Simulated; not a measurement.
## GaN, response to strain

Take GaN in the zinc blende structure (space group F-43m, No. 216; a = 4.498 Å) as the base. Axes: x, y, z lie along the cube axes.

Strains are applied to the cell and any free atomic positions relax; under biaxial strain the out-of-plane vector relaxes too.

All numbers come from PBEsol (PAW; 420 eV plane waves; spin-orbit coupling left out).

```json
[
 {"biaxial strain, plane normal [001], relaxed out of plane (%)": "0", "band gap (eV)": "1.70"},
 {"biaxial strain, plane normal [001], relaxed out of plane (%)": "0.5", "band gap (eV)": "1.64"},
 {"biaxial strain, plane normal [001], relaxed out of plane (%)": "1", "band gap (eV)": "1.58"},
 {"biaxial strain, plane normal [001], relaxed out of plane (%)": "1.5", "band gap (eV)": "1.52"},
 {"biaxial strain, plane normal [001], relaxed out of plane (%)": "2", "band gap (eV)": "1.47"},
 {"biaxial strain, plane normal [001], relaxed out of plane (%)": "2.5", "band gap (eV)": "?"},
 {"biaxial strain, plane normal [001], relaxed out of plane (%)": "3", "band gap (eV)": "1.36"}
]
```

**Question.** Fit E_g = E₀ + Dε (ε in %) to the rows shown and predict the withheld row.

**Answer.** Least squares on the printed values gives E₀ = 1.70 eV, D = -113 meV per % of strain (largest residual 0.01 eV); this predicts 1.41 eV, and the run gives 1.41 eV, in agreement.

No phonon test of stability was made. This is not the structure that GaN has at room temperature and ambient pressure.
